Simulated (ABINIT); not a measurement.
A self-consistent single point of BeO (P6_3mc, 8 atoms in the cell) with ABINIT.

Method of the run: PBEsol, PAW (JTH v2.0 PBE PAW, files made for PBE) (plane waves; ABINIT).

```
BeO
1.0
    2.74366     0.00000     0.00000
   -1.37183     2.37608     0.00000
    0.00000     0.00000     8.98205
Be O
4 4
Direct
  0.00000   0.00000   0.00000
  0.00000   0.00000   0.50000
  0.66667   0.33333   0.75018
  0.33333   0.66667   0.25018
  0.00000   0.00000   0.81216
  0.00000   0.00000   0.31216
  0.66667   0.33333   0.56329
  0.33333   0.66667   0.06329
```

Reference input (self-consistent single point, DFT, PBE, plane waves, PAW (JTH v2.0 PBE PAW)): pseudos = [Be.GGA_PBE-JTH.xml, O.GGA_PBE-JTH.xml]; ecut = 24 Ha; pawecutdg = 48 Ha; pawxcdev = 0; occopt = 7; tsmear = 0.272 eV; ngkpt = 7 7 2; nshiftk = 1; shiftk = 0 0 0; potentials = JTH v2.0 PBE PAW; nband = 27; kptopt = 1. This run's input differs from it in these lines:

```diff
@@ -25,2 +25,3 @@
 pawxcdev 0
+ixc -116133
 occopt 7
```

Log, with long lists cut:

```
--- !BeginCycle
solver: {iscf: 17, nstep: 60, nline: 4, wfoptalg: 10, }
tolerances: {tolvrs: 1.00E-10, }
...

     iter   Etot(hartree)      deltaE(h)  residm     nres2
 ETOT  1  -120.86330427715    -1.209E+02 3.883E+01 4.651E+01
 ETOT  2  -123.62470750077    -2.761E+00 1.923E-02 1.502E+01
 ETOT  3  -123.61486150842     9.846E-03 6.583E-03 2.484E+00
 ETOT  4  -123.61395194416     9.096E-04 6.947E-03 8.975E-02
 ETOT  5  -123.61375818430     1.938E-04 1.244E-03 1.040E-02
   [... 6 lines left out ...]
 ETOT 12  -123.61377289027     2.932E-10 1.013E-04 8.832E-09
 ETOT 13  -123.61377289027     2.203E-12 6.745E-05 7.196E-09
 ETOT 14  -123.61377289026     9.820E-12 6.012E-05 1.973E-10
 ETOT 15  -123.61377289026    -1.990E-13 3.419E-05 5.716E-12
 At SCF step   15       nres2   =  5.72E-12 < tolvrs=  1.00E-10 =>converged.

 Cartesian components of stress tensor (hartree/bohr^3)
  sigma(1 1)=  4.35399022E-04  sigma(3 2)=  0.00000000E+00
  sigma(2 2)=  4.35399022E-04  sigma(3 1)=  0.00000000E+00
  sigma(3 3)=  4.90037795E-04  sigma(2 1)= -9.24486958E-14

 ----iterations are completed or convergence reached----

 reduced coordinates (array xred) for    8 atoms
       0.000000000000      0.000000000000      0.000000000000
       0.000000000000      0.000000000000      0.500000000000
       0.666666666667      0.333333333333      0.750179999996
       0.333333333333      0.666666666667      0.250179999996
       0.000000000000      0.000000000000      0.812160000002
       0.000000000000      0.000000000000      0.312160000002
   [... lines left out ...]
 Fermi (or HOMO) energy (eV) =   5.56745   Average Vxc (eV)= -11.28431
   [... lines left out ...]
'-kT*entropy'       : -1.41758326577623E-17
total_energy        : -1.23613772917538E+02
total_energy_eV     : -3.36370182524200E+03
...

-Cartesian components of stress tensor (GPa)         [Pressure= -1.3346E+01 GPa]
- sigma(1 1)=  1.28098793E+01  sigma(3 2)=  0.00000000E+00
- sigma(2 2)=  1.28098793E+01  sigma(3 1)=  0.00000000E+00
- sigma(3 3)=  1.44174073E+01  sigma(2 1)= -2.71993408E-09

 Calculation completed.
```

The run converged in 15 iterations. Against the reference run the pressure goes from -9.39 to -13.35 GPa, the largest force moves little (0.211 to 0.206 eV/Å) and the gap on the mesh goes from 6.968 to 6.816 eV.

The starting cell was generated: these elements placed on a structure prototype, without a prior relaxation; it need not be a known phase or ordering of this composition. Its lattice was rescaled by a random factor within 2.5 % of one. The potentials were made for another functional than the one used. With a pressure of about -13 GPa the cell is away from its equilibrium volume at this level.

Cost on one core of a shared machine: roughly 70 s.
